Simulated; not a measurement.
Start of a relaxation of (Hf,Sn)O2 alloy cell HfSnO4 (monoclinic (baddeleyite) start), prepared with a machine-learned potential:

```xyz
24
Lattice="10.4803 -0.0021 -0.9353 -0.0007 4.9070 -0.0033 0.4568 -0.0048 5.7449" Properties=species:S:1:pos:R:3 pbc="T T T"
Sn     1.6160     2.4470     3.7234
Hf     6.8461     2.4372     3.2960
Hf     4.0919     2.4332     1.4927
Sn     9.3068     2.4838     1.0895
Hf     4.2818     4.8673     4.3636
Sn     9.5602     4.9272     3.9604
Hf     1.4190     0.0039     0.8972
Sn     6.6319     0.0020     0.3761
O      0.8484     1.1017     5.0907
O      6.0426     1.0981     4.6183
O      4.8739     3.7828     0.1913
O     10.1176     3.8193    -0.2761
O      5.0995     3.5164     3.0713
O     10.3473     3.5907     2.5863
O      0.5949     1.3695     2.2023
O      5.8359     1.3258     1.7490
O      2.6150     3.7626     4.9571
O      7.8533     3.8105     4.4540
O      3.0923     1.0757     0.3456
O      8.3119     1.1551    -0.1444
O      3.3079     1.3170     3.2127
O      8.5502     1.3476     2.7377
O      2.4093     3.5716     2.0800
O      7.6036     3.5639     1.5988
```

These are PBE (plane waves to 420 eV, PAW) values and carry that method's errors. No spin–orbit coupling. Its k-point mesh 2×4×4, Fermi–Dirac width 0.01 eV.

Held fixed: nothing of the cell; free forces relaxed under 0.03 eV/Å.

**Question.** What does it relax into, and how much energy is released?

**Answer.** The energy falls by 0.046 eV, and the end has space group P1.

```xyz
24
Lattice="10.5088 -0.0006 -0.8906 0.0001 4.8860 -0.0018 0.4855 -0.0029 5.7773" Properties=species:S:1:pos:R:3 pbc="T T T"
Sn     1.6286     2.4438     3.7557
Hf     6.8884     2.4275     3.3637
Hf     4.1201     2.4140     1.5152
Sn     9.3471     2.4724     1.1365
Hf     4.3168     4.8544     4.4069
Sn     9.6095     4.9133     4.0225
Hf     1.4117    -0.0127     0.9195
Sn     6.6625     0.0026     0.4206
O      0.8705     1.0977     5.1127
O      6.0762     1.1043     4.6959
O      4.9097     3.7700     0.2183
O     10.1432     3.7926    -0.2421
O      5.1376     3.5050     3.1041
O     10.4038     3.6017     2.6311
O      0.6072     1.3805     2.2055
O      5.8491     1.2906     1.8114
O      2.6624     3.7313     4.9912
O      7.8958     3.8213     4.4967
O      3.0938     1.0639     0.3681
O      8.3320     1.1606    -0.1023
O      3.3227     1.3253     3.2623
O      8.5951     1.3477     2.7984
O      2.4340     3.5494     2.0954
O      7.6360     3.5421     1.6298
```
